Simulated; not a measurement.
System: interstitial H in Ta3N5 (Cmcm) (charge state +1). Computed with PBE, PAW (plane waves to 420 eV).

Settings: 96 host sites, the relaxed PBE lattice, the Γ point alone, smearing 0.01 eV, spin-restricted, no image-charge correction. Energies are static. Spin-orbit coupling is left out. The charge state is imposed; whether it is stable for some Fermi level was not computed. Sites that were not tried may lie lower.

Barriers: single points on a 2×2×2 k-point mesh shifted by half a step at the bands' geometries (they differ from the bands' own by up to 0.07 eV, and are uncertain by about as much).

Relaxed starting cell (atoms counted from 1):

```yaml
crystal:
  lattice:
    - [11.70456, 0.00000, 0.00000]
    - [0.00000, 10.30543, 0.00000]
    - [0.00000, 0.00000, 10.33935]
  atoms:
    - { symbol: Ta, position: [0.16683, 0.30355, 0.24878] }
    - { symbol: Ta, position: [0.50009, 0.30324, 0.24991] }
    - { symbol: Ta, position: [0.83286, 0.30543, 0.24707] }
    - { symbol: Ta, position: [0.00083, 0.19667, 0.75002] }
    - { symbol: Ta, position: [0.33339, 0.19685, 0.74980] }
    - { symbol: Ta, position: [0.66657, 0.19693, 0.75125] }
    - { symbol: Ta, position: [0.00204, 0.13225, 0.43836] }
    - { symbol: Ta, position: [0.33375, 0.13267, 0.43840] }
    - { symbol: Ta, position: [0.66579, 0.13152, 0.43780] }
    - { symbol: Ta, position: [0.16679, 0.36518, 0.55927] }
    - { symbol: Ta, position: [0.49946, 0.36625, 0.56040] }
    - { symbol: Ta, position: [0.83264, 0.35608, 0.55379] }
    - { symbol: Ta, position: [0.16697, 0.36685, 0.93811] }
    - { symbol: Ta, position: [0.49973, 0.36579, 0.93836] }
    - { symbol: Ta, position: [0.83331, 0.36544, 0.93720] }
    - { symbol: Ta, position: [0.00039, 0.13434, 0.06058] }
    - { symbol: Ta, position: [0.33360, 0.13414, 0.06065] }
    - { symbol: Ta, position: [0.66653, 0.13431, 0.06110] }
    - { symbol: N, position: [0.17185, 0.45273, 0.38117] }
    - { symbol: N, position: [0.50009, 0.45281, 0.38141] }
    - { symbol: N, position: [0.81853, 0.45364, 0.38268] }
    - { symbol: N, position: [0.99875, 0.04614, 0.61752] }
    - { symbol: N, position: [0.33401, 0.04720, 0.61771] }
    - { symbol: N, position: [0.66719, 0.04745, 0.61696] }
    - { symbol: N, position: [0.00206, 0.04790, 0.88146] }
    - { symbol: N, position: [0.33355, 0.04715, 0.88134] }
    - { symbol: N, position: [0.66641, 0.04657, 0.88134] }
    - { symbol: N, position: [0.16432, 0.45315, 0.11758] }
    - { symbol: N, position: [0.50063, 0.45247, 0.11811] }
    - { symbol: N, position: [0.83995, 0.45399, 0.11702] }
    - { symbol: N, position: [0.00085, 0.30714, 0.57332] }
    - { symbol: N, position: [0.33339, 0.31064, 0.57473] }
    - { symbol: N, position: [0.66704, 0.31275, 0.57659] }
    - { symbol: N, position: [0.16716, 0.18988, 0.42489] }
    - { symbol: N, position: [0.50076, 0.19026, 0.42639] }
    - { symbol: N, position: [0.83393, 0.19322, 0.42707] }
    - { symbol: N, position: [0.16681, 0.19040, 0.07461] }
    - { symbol: N, position: [0.50033, 0.19018, 0.07436] }
    - { symbol: N, position: [0.83341, 0.19172, 0.07359] }
    - { symbol: N, position: [0.00027, 0.31093, 0.92424] }
    - { symbol: N, position: [0.33353, 0.30923, 0.92607] }
    - { symbol: N, position: [0.66685, 0.30850, 0.92610] }
    - { symbol: N, position: [0.16711, 0.25905, 0.74993] }
    - { symbol: N, position: [0.50021, 0.25932, 0.75047] }
    - { symbol: N, position: [0.83360, 0.25912, 0.75008] }
    - { symbol: N, position: [0.99948, 0.24222, 0.25031] }
    - { symbol: N, position: [0.33398, 0.24060, 0.25003] }
    - { symbol: N, position: [0.66720, 0.23926, 0.24963] }
    - { symbol: Ta, position: [0.00214, 0.80288, 0.24880] }
    - { symbol: Ta, position: [0.33393, 0.80321, 0.24915] }
    - { symbol: Ta, position: [0.66533, 0.80244, 0.24892] }
    - { symbol: Ta, position: [0.16692, 0.69768, 0.74953] }
    - { symbol: Ta, position: [0.49939, 0.69669, 0.74961] }
    - { symbol: Ta, position: [0.83279, 0.70094, 0.75513] }
    - { symbol: Ta, position: [0.16702, 0.63353, 0.43845] }
    - { symbol: Ta, position: [0.49934, 0.63333, 0.43936] }
    - { symbol: Ta, position: [0.83315, 0.63723, 0.43110] }
    - { symbol: Ta, position: [0.99982, 0.86570, 0.56048] }
    - { symbol: Ta, position: [0.33364, 0.86640, 0.56088] }
    - { symbol: Ta, position: [0.66688, 0.86592, 0.56138] }
    - { symbol: Ta, position: [0.00221, 0.86739, 0.93860] }
    - { symbol: Ta, position: [0.33405, 0.86719, 0.93949] }
    - { symbol: Ta, position: [0.66568, 0.86705, 0.94035] }
    - { symbol: Ta, position: [0.16756, 0.63355, 0.05994] }
    - { symbol: Ta, position: [0.50048, 0.63227, 0.05995] }
    - { symbol: Ta, position: [0.83424, 0.63408, 0.05918] }
    - { symbol: N, position: [0.00122, 0.95240, 0.38069] }
    - { symbol: N, position: [0.33355, 0.95264, 0.38121] }
    - { symbol: N, position: [0.66825, 0.95235, 0.38076] }
    - { symbol: N, position: [0.15615, 0.54657, 0.61774] }
    - { symbol: N, position: [0.49946, 0.54702, 0.61816] }
    - { symbol: N, position: [0.86893, 0.54527, 0.61626] }
    - { symbol: N, position: [0.16998, 0.54739, 0.88062] }
    - { symbol: N, position: [0.50078, 0.54682, 0.88140] }
    - { symbol: N, position: [0.82647, 0.54722, 0.87892] }
    - { symbol: N, position: [0.99927, 0.95379, 0.11794] }
    - { symbol: N, position: [0.33415, 0.95291, 0.11794] }
    - { symbol: N, position: [0.66762, 0.95258, 0.11832] }
    - { symbol: N, position: [0.16686, 0.80905, 0.57329] }
    - { symbol: N, position: [0.50067, 0.80956, 0.57431] }
    - { symbol: N, position: [0.83322, 0.80450, 0.57269] }
    - { symbol: N, position: [0.00149, 0.69035, 0.42205] }
    - { symbol: N, position: [0.33368, 0.69019, 0.42513] }
    - { symbol: N, position: [0.66701, 0.69001, 0.42615] }
    - { symbol: N, position: [0.00049, 0.69149, 0.07227] }
    - { symbol: N, position: [0.33438, 0.68977, 0.07415] }
    - { symbol: N, position: [0.66737, 0.69013, 0.07423] }
    - { symbol: N, position: [0.16772, 0.81007, 0.92494] }
    - { symbol: N, position: [0.50049, 0.81004, 0.92433] }
    - { symbol: N, position: [0.83398, 0.81063, 0.92423] }
    - { symbol: N, position: [0.00061, 0.76213, 0.75010] }
    - { symbol: N, position: [0.33347, 0.75818, 0.74888] }
    - { symbol: N, position: [0.66736, 0.75753, 0.74901] }
    - { symbol: N, position: [0.16753, 0.74103, 0.24819] }
    - { symbol: N, position: [0.50078, 0.74127, 0.25009] }
    - { symbol: N, position: [0.83426, 0.73673, 0.24972] }
    - { symbol: H, position: [0.95649, 0.54004, 0.63032] }
```
Cell charge +1.

End state 1 differs by these moves (Å; atoms that move under 0.08 Å are left out):

```tsv
atom	element	Δx	Δy	Δz
12	Ta	0.00	0.10	0.07
49	Ta	-0.02	0.08	-0.04
54	Ta	-0.01	-0.04	-0.07
55	Ta	0.12	-0.01	-0.04
57	Ta	-0.11	-0.05	0.04
72	N	-0.36	0.01	0.01
82	N	-0.01	-0.15	0.17
97	H	0.51	0.69	-1.21
```

**Question.** What forward and backward barriers to end state 1 does PBE, PAW give?

**Answer.** forward 1.16 eV, backward 0.59 eV; at the saddle point atom 97 has neighbours N at 1.33, N at 1.40; Ta at 2.03 Å. The saddle point's order was not checked.

End state 2 differs by these moves (Å; atoms that move under 0.08 Å are left out):

| atom | element | Δx | Δy | Δz |
|---|---|---|---|---|
| 7 | Ta | -0.02 | -0.05 | -0.09 |
| 10 | Ta | 0.11 | 0.03 | -0.03 |
| 12 | Ta | -0.10 | 0.12 | 0.03 |
| 21 | N | 0.13 | 0.02 | -0.03 |
| 22 | N | 0.02 | 0.10 | -0.06 |
| 31 | N | -0.01 | 0.30 | 0.17 |
| 70 | N | 0.15 | 0.02 | 0.00 |
| 72 | N | -0.44 | 0.03 | 0.01 |
| 75 | N | 0.10 | 0.00 | 0.01 |
| 97 | H | 0.51 | -1.15 | 0.01 |

**Question.** Give the forward and backward barriers to end state 2 at the level PBE, PAW.

**Answer.** forward 1.12 eV, backward 0.70 eV; at the saddle point atom 97 has neighbours N at 1.34, N at 1.39; Ta at 2.02 Å. The saddle point's order was not checked.
